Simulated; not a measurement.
How the cohesive energy of Ta3N5 (Cmcm, No. 63) moves with the method

No measured value is used here.

| level (code) | value (eV/atom) | cell (Å³/atom) |
|---|---|---|
| PBE | 7.39 | 12.98 |
| PBEsol | 7.91 | 12.67 |
| r²SCAN | 7.26 | 12.78 |

Density-functional levels without +SOC have no spin–orbit coupling, which shifts binding energies of heavy elements. Each level is taken at its own relaxed cell. Cutoffs differ between the levels. The program's density-functional and Hartree–Fock values are scalar-relativistic unless marked +SOC, with PAW data made under PBE.

The program is an electronic-structure code.
